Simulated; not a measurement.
# BaTiO3: response to strain

The reference is BaTiO₃ in the cubic perovskite structure (space group Pm-3m, No. 221).

```xyz
5
Lattice="3.9699 0.0000 0.0000 0.0000 3.9699 0.0000 0.0000 0.0000 3.9699" Properties=species:S:1:pos:R:3 pbc="T T T"
Ba     0.0000     0.0000     0.0000
Ti     1.9849     1.9849     1.9849
O      1.9849     0.0000     1.9849
O      0.0000     1.9849     1.9849
O      1.9849     1.9849     0.0000
```

Cartesian axes are those of the cell as printed.

Strains are applied to the cell and any free atomic positions relax; under biaxial strain the out-of-plane vector relaxes too.

Computed with PBEsol (PAW; 420 eV plane waves; scalar-relativistic without spin-orbit coupling).

Notes on the quantities. in-plane stress: mean in-plane stress (compression positive).

```csv
case,band gap,ratio −ε⊥/ε∥,in-plane stress
base,1.82 eV,–,–
"biaxial strain +0.50 %, plane normal [111], relaxed out of plane",1.77 eV,–,-1.9 GPa
"biaxial strain +1.00 %, plane normal [111], relaxed out of plane",___,___,___
"biaxial strain +1.50 %, plane normal [111], relaxed out of plane",1.69 eV,0.53,-5.6 GPa
"biaxial strain +2.00 %, plane normal [111], relaxed out of plane",1.64 eV,0.52,-7.3 GPa
"biaxial strain +2.50 %, plane normal [111], relaxed out of plane",1.60 eV,0.52,-8.9 GPa
```

### Question
Fill in the withheld entries from the trend.

### Answer

- biaxial strain +1.00 %, plane normal [111], relaxed out of plane, band gap: 1.73 eV
- biaxial strain +1.00 %, plane normal [111], relaxed out of plane, ratio −ε⊥/ε∥: 0.54
- biaxial strain +1.00 %, plane normal [111], relaxed out of plane, in-plane stress: -3.8 GPa

No phonon test of stability was made. The final runs are not spin-polarised. Many cubic perovskites are stable only at high temperature; tilts and polar distortions were not tested. This is not the structure that BaTiO3 has at room temperature and ambient pressure.
